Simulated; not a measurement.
Consider BaTiO3 (space group Amm2, No. 38; a = 3.950 Å, b = 5.657 Å, c = 5.678 Å).

The values are results of PBEsol (PAW; 420 eV plane waves; without spin-orbit coupling), not measurements.

Carriers are added at fixed cell with a uniform background; the Fermi–Dirac width is that of 300 K.

One change was made to it. Results:

```csv
quantity,base,after
gap between the host's bands,2.15 eV,2.24 eV
gap character,"indirect, E₀ → Γ","indirect, E₀ → Γ"
Fermi level relative to the doped band's edge (positive inside the band; to 0.05 eV),–,+0.25 eV
largest internal atomic displacement,–,0.037 Å
```

Q: What was done to the base?
A) electrons 5.0×10^21 cm⁻³
B) electrons 2.0×10^21 cm⁻³
C) holes 2.0×10^22 cm⁻³
D) holes 1.0×10^22 cm⁻³

A: D, holes 1.0×10^22 cm⁻³. For comparison, the largest internal atomic displacement in the other runs: holes 2.0×10^22 cm⁻³ gives 0.113 Å; electrons 2.0×10^21 cm⁻³ gives 0.083 Å; electrons 5.0×10^21 cm⁻³ gives 0.116 Å.

Charged cell with a jellium background: band edges are those of the host's band count, energies are not comparable with the neutral cell, and many-body gap narrowing is missing. No phonon test of stability was made. The final runs are not spin-polarised. This is not the structure that BaTiO3 has at room temperature and ambient pressure. k-point labels follow each cell's own Brillouin zone.
